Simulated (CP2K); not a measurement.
Several settings converged on a (001) slab of SnO (cut from a parent of space group no. 129; 8 atoms in the cell)

```
CELL_PARAMETERS angstrom
      3.78100     0.00000     0.00000
      0.00000     3.78100     0.00000
      0.00000     0.00000    21.10821
ATOMIC_POSITIONS crystal
  Sn 0.50000 0.00000 0.33162
  Sn 0.00000 0.50000 0.44023
  O  0.50000 0.50000 0.38593
  O  0.00000 0.00000 0.38593
  Sn 0.50000 0.00000 0.55977
  Sn 0.00000 0.50000 0.66838
  O  0.50000 0.50000 0.61407
  O  0.00000 0.00000 0.61407
```

Base method: PBEsol, GPW, DZVP-MOLOPT-SR-GTH basis, GTH-PBE potentials (GTH_POTENTIALS) (CP2K 2026.2).

Base settings: CUTOFF = 450 Ry; REL_CUTOFF = 50 Ry; SMEAR/METHOD = FERMI_DIRAC; ELECTRONIC_TEMPERATURE = 232.09 K; KPOINTS/SCHEME = MONKHORST-PACK 3 3 1; XC_FUNCTIONAL = PBE:PBESOL; Sn/BASIS_SET = DZVP-MOLOPT-SR-GTH-q4; Sn/POTENTIAL = GTH-PBE-q4; O/BASIS_SET = DZVP-MOLOPT-SR-GTH-q6; O/POTENTIAL = GTH-PBE-q6.

Core times come from one kind of shared machine, to one figure; runs under 30 s give none.

**The vacuum**

The mesh stays at the base's, so the ladder's end is converged at best in this setting alone.

Only quantities that move along the ladder and can be compared are tabulated; forces are left out, as grid noise moves with the cell; the gap is left out on so coarse a mesh.

| vacuum between outermost atoms (Å) | free energy less the last step's (meV/atom) | core time / last (rough) |
|---|---|---|
| 3.0 | -27.32 | 0.6 |
| 4.0 | -10.26 | – |
| 5.0 | -2.52 | – |
| 6.0 | -0.50 | – |
| 7.0 | 0.27 | 0.6 |
| 8.0 | 0.00 | 0.4 |
| 10.0 | 0.14 | 0.5 |
| 12.0 | -0.04 | 0.5 |
| 14.0 | 0.16 | 0.7 |
| 17.0 | -0.18 | 0.7 |
| 20.0 | -0.20 | 0.5 |
| 25.0 | 0.78 | 0.7 |
| 30.0 | 0.00 | 1 |

Smallest vacuum between outermost atoms (Å) that holds the free energy within 5 meV/atom of the last step, with all finer ones: 5.0; the step before is off by 10 meV/atom.

**The k-point mesh**

Moved along: GAMMA_CENTERED.

Only quantities that move along the ladder and can be compared are tabulated.

```tsv
KPOINTS/SCHEME	free energy less the last step's (meV/atom)	largest difference of a force vector from the last step's (eV/Å)	gap on the mesh (eV)
MONKHORST-PACK 2 2 1	7.37	0.478	0.897
MONKHORST-PACK 3 3 1	-3.68	0.086	1.842
MONKHORST-PACK 4 4 1	0.96	0.025	0.967
MONKHORST-PACK 5 5 1	0.37	0.003	1.330
MONKHORST-PACK 6 6 1	0.06	0.005	0.938
MONKHORST-PACK 8 8 1	-0.01	0.000	0.913
MONKHORST-PACK 9 9 1	0.00	0.000	1.041
MONKHORST-PACK 10 10 1	0.00	0.000	0.910
MONKHORST-PACK 12 12 1	0.00	0.000	0.912
MONKHORST-PACK 14 14 1	0.00	0.000	0.917
MONKHORST-PACK 16 16 1	0.00	0.000	0.912
```

Coarsest KPOINTS/SCHEME that holds the forces within 0.02 eV/Å of the last step, with all finer ones: MONKHORST-PACK 5 5 1; the step before is off by 0.025 eV/Å.

Coarsest KPOINTS/SCHEME that holds the free energy within 5 meV/atom of the last step, with all finer ones: MONKHORST-PACK 3 3 1; the step before is off by 7.4 meV/atom.

The gap on the mesh jumps up and down from mesh to mesh; it is no smooth measure of convergence.

**The cutoff of the density grid**

The mesh stays at the base's, so the ladder's end is converged at best in this setting alone.

Only quantities that move along the ladder and can be compared are tabulated; the gap is left out on so coarse a mesh.

```tsv
CUTOFF	free energy less the last step's (meV/atom)	largest difference of a force vector from the last step's (eV/Å)	core time / last (rough)
220 Ry	-1.85	0.113	0.3
270 Ry	0.33	0.155	–
320 Ry	-0.33	0.130	0.3
380 Ry	-0.53	0.170	0.4
450 Ry	-0.83	0.064	0.4
540 Ry	-0.65	0.103	0.7
680 Ry	-0.49	0.040	0.4
900 Ry	0.00	0.000	1
```

Coarsest CUTOFF that holds the forces within 0.02 eV/Å: not settled: the last two steps still differ by 0.040 eV/Å, over half the tolerance, so the ladder does not show it.

State of the free energy at the end of the ladder: still drifting one way, by 0.65 meV/atom over the last two steps, so the last step is no safe reference.

On the base run: the starting cell has typed, rounded lattice constants, without a prior relaxation at this level. The slab is cut from that crystal, and its faces are unrelaxed. Its lattice was rescaled by up to half a per cent. Spin polarisation is off, though cut faces can carry moments; a gap of a slab can lie between surface states. Values carry the incompleteness of an atom-centred basis. The potentials were made for another functional than the one used. In the base run, forces exceed 1 eV/Å. Another mesh or the band path of this cell gives a smaller gap, so this value is not converged in the mesh.
